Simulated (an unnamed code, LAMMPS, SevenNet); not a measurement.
**Ladder of methods for the c axis length of L1₀ (CuAu-type) FePt**

Reference value: 3.726 Å (measured, room temperature, no zero-point or thermal correction, 0.1 GPa; as tabulated in Sawada et al. (2023), arXiv:2212.12065).

| level (code) | value (Å) | difference (%) |
|---|---|---|
| Lennard-Jones jacobson2022 (LAMMPS) | 3.601 | -3.35 |
| SevenNet-l3i5 | 3.772 | +1.23 |
| LDA (unnamed code) | 3.679 | -1.26 |
| PBE (unnamed code) | 3.765 | +1.05 |
| PBE-D3(BJ) (unnamed code) | 3.724 | -0.05 |
| PBE-D4 (unnamed code) | 3.732 | +0.16 |
| PBEsol-D3(BJ) (unnamed code) | 3.681 | -1.21 |
| rVV10 (unnamed code) | 3.785 | +1.58 |
| r²SCAN+rVV10 (unnamed code) | 3.714 | -0.32 |
| B3LYP (VWN-RPA form) (unnamed code) | 3.782 | +1.50 |
| HSE06 (unnamed code) | 3.750 | +0.64 |
| r²SCAN0 (unnamed code) | 3.723 | -0.08 |

The reference is not for a static lattice or low temperature, so close values are not ranked against it.

The measured value isn't corrected to a static lattice, so vibrations enter the comparison. Spin-polarised runs: LDA (parallel moments), PBE (parallel moments), PBE-D3(BJ) (parallel moments), PBE-D4 (parallel moments), PBEsol-D3(BJ) (parallel moments), rVV10 (parallel moments), r²SCAN+rVV10 (parallel moments), B3LYP (VWN-RPA form) (parallel moments), HSE06 (parallel moments), r²SCAN0 (parallel moments). Density-functional levels without +SOC have no spin–orbit coupling. Lennard-Jones jacobson2022: the pair parameters belong to the elements and are mixed by rule. Cutoffs and k meshes differ between the levels. The unnamed code's density-functional and Hartree–Fock values are scalar-relativistic unless marked +SOC, with PAW data made under PBE.

Empirical potentials (Lennard-Jones jacobson2022) are fitted to chosen data: where that held the value shown, agreement is built in, and what lay outside the fit can be far off. Machine-learned potentials (SevenNet-l3i5) are trained on DFT data: a solid inside that data is no test of them.

Differences are worked out from the printed values.

The unnamed code is a program for electronic structure.
